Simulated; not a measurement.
Input and output of a self-consistent single point for BaTiO3 (R3m, 5 atoms in the cell) (unnamed code).

Method: LDA (PW92), default PAW files made with PBE (plane waves; the unnamed code).

```yaml
crystal:
  lattice:
    - [2.83401, 1.63622, 2.32388]
    - [-2.83401, 1.63622, 2.32388]
    - [0.00000, -3.27244, 2.32388]
  atoms:
    - { symbol: Ba, position: [0.00731, 0.00731, 0.00731] }
    - { symbol: Ti, position: [0.51333, 0.51333, 0.51333] }
    - { symbol: O, position: [0.48895, 0.97972, 0.48895] }
    - { symbol: O, position: [0.48895, 0.48895, 0.97972] }
    - { symbol: O, position: [0.97972, 0.48895, 0.48895] }
```

Reference input (self-consistent single point, DFT, LDA (PW92), plane waves, default PAW files made with PBE): basis.ecutwfc = 420 eV; kpoints.mp_grid.grid = 6 6 6; hamiltonian.xc = lda; hamiltonian.pseudopotentials = {kind: paw} (the program's default PAW files); scf.occupations.method = fermi_dirac; scf.occupations.width = 0.01 eV. This run's input differs from it in these lines:

Unnamed-code input:
```diff
@@ -19,3 +19,3 @@
 scf:
-  occupations: { method: fermi_dirac, width: 0.01 }
+  occupations: { method: fermi_dirac, width: 1.0 }
 output:
```

Output (repeated stretches shortened):

```
SCF iter   1: F=—  HF=-9906.377982 eV  |F-HF|=—  |Δ(HF+E_count)|=         —  Δρ=6.62e-2  dr2=3.66e0  ethr=1.77e-3  ⟨swp⟩=7.8  Hψ=6109  notcnv=0
all-band conjugate gradients solve this SCF's bands
preconditioner: auto → Kerker (q_TF=auto, 2.518 Å⁻¹)
SCF iter   2: F=—  HF=-9906.055950 eV  |F-HF|=—  |Δ(HF+E_count)|=   3.22e-1  Δρ=3.59e-2  dr2=1.18e0  ethr=1.77e-3  ⟨swp⟩=1.0  Hψ=1376  notcnv=0
   [... lines left out ...]
SCF iter   4: F=—  HF=-9905.887082 eV  |F-HF|=—  |Δ(HF+E_count)|=   3.73e-3  Δρ=1.09e-3  dr2=5.49e-4  ethr=7.54e-5  ⟨swp⟩=2.5  Hψ=1750  notcnv=0
SCF iter   5: F=—  HF=-9905.886944 eV  |F-HF|=—  |Δ(HF+E_count)|=   1.38e-4  Δρ=2.08e-4  dr2=2.77e-5  ethr=1.37e-6  ⟨swp⟩=2.4  Hψ=1977  notcnv=0
SCF iter   6: F=—  HF=-9905.886938 eV  |F-HF|=—  |Δ(HF+E_count)|=   5.71e-6  Δρ=3.07e-5  dr2=7.61e-7  ethr=6.93e-8  ⟨swp⟩=2.7  Hψ=1945  notcnv=0
SCF iter   7: F=-9905.886938 eV  HF=-9905.886938 eV  |F-HF|=6.81e-8  |Δ(HF+E_count)|=   1.31e-7  Δρ=8.85e-6  dr2=7.69e-8  ethr=2.50e-10  ⟨swp⟩=6.8  Hψ=4532  notcnv=0
SCF 1 converged in 7 iterations: F = -9905.886938 eV  dr2 = 7.69e-8
Free energy (F): -9905.886938 eV
Internal energy: -9901.432613 eV  (E = F + TS)
E sigma→0 (E₀):  -9903.659775 eV
Entropy (-TS):   -4.454325 eV (-890.865 meV/atom)
Fermi energy:    11.520745 eV
--- Forces (eV/Å), atoms counted from 1 ---
  atom   1  Ba     0.00000000    -0.00000000    -0.16942467
  atom   2  Ti     0.00000000     0.00000000    -1.51462856
  atom   3  O     -0.61550855     0.35536403     0.56136285
  atom   4  O      0.00000000    -0.71072806     0.56136285
  atom   5  O      0.61550855     0.35536403     0.56136285
--- Stress (GPa, compression-positive) ---
        1.026744      -0.000000      -0.000000
       -0.000000       1.026744      -0.000000
       -0.000000      -0.000000      -0.038917
  P = ⅓ Tr σ = 0.6715 GPa (6.715 kbar)
  The stress holds the Pulay correction. Without it, at fixed plane waves, as pw.x and ABINIT print it: P = -0.0726 GPa
```

The run converged in 7 iterations. Against the reference run the free energy drops by 291 meV/atom, the pressure goes from -6.89 to 0.67 GPa and the largest force goes from 0.303 to 1.515 eV/Å.

The starting cell comes from a database of computed structures (which also holds hypothetical and non-ambient phases and stackings), without a prior relaxation at this level. Its lattice was rescaled by up to half a per cent. One atom was moved a little off its site on purpose. Spin polarisation is off, so a magnetic state, if there is one, cannot be reached. The force above 1 eV/Å comes from the 1.0 eV smearing, which excites electrons across the gap, and not from the geometry: the same atoms at 0.01 eV feel at most 0.303 eV/Å. The unnamed code's pressure includes its estimate of the finite-basis (Pulay) stress. Without the estimate this run gives -0.07 GPa.
